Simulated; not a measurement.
Surface energy of the (100) surface of LaB6 in its 1x1 cell (cut with top plane B, bottom plane 4 B), outermost plane spacing 0.83 Å in the ideal cut, worked from total energies, which count from the potentials' own zero. This cut runs through the B6 octahedra and leaves two unlike faces; it isn't the La-terminated surface usually found on LaB6 (100).

The numbers are results of PBE (plane waves to 420 eV, PAW), not measurements.

Slab: 35 atoms, B30La5, 19.5 Å thick at the start; k 9x9x1, smearing 0.1 eV, dipole-corrected; all atoms relaxed; held to the start's symmetry, so lower structures may exist; no spin, no spin-orbit, no U.

```csv
quantity,value
"slab, B30La5",-35940.1929 eV
"bulk cell, B6La, on the slab's in-plane mesh",-7189.5037 eV
area of one face,17.265 Å²
```

Q: What surface energy follows, as the mean over the slab's two faces?

A: the slab holds N = 5 bulk cells, so E(slab) − N·E(bulk) = 7.326 eV. Divided by 2A = 34.53 Å² this is 212.2 meV/Å², and with 1 eV/Å² = 16.02 J/m², γ = 3.40 J/m².
